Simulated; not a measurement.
L1₂ (Cu3Au-type) ScPt3 was calculated with PBE (PAW).

Numerical settings: plane-wave cutoff 500 eV, scalar-relativistic PAW data made under PBE.

Computed at the level's own relaxed cell.

Question: Estimate the equilibrium volume per atom and lattice constant a that the calculation returns.

Answer: 
- equilibrium volume per atom: 16.08 Å³/atom
- lattice constant a: 4.006 Å

Spin–orbit coupling is not included.

The computed numbers hold no vibrational or temperature effects.

Computing time: around 70 core-seconds (rough).

The program is a code for electronic structure.
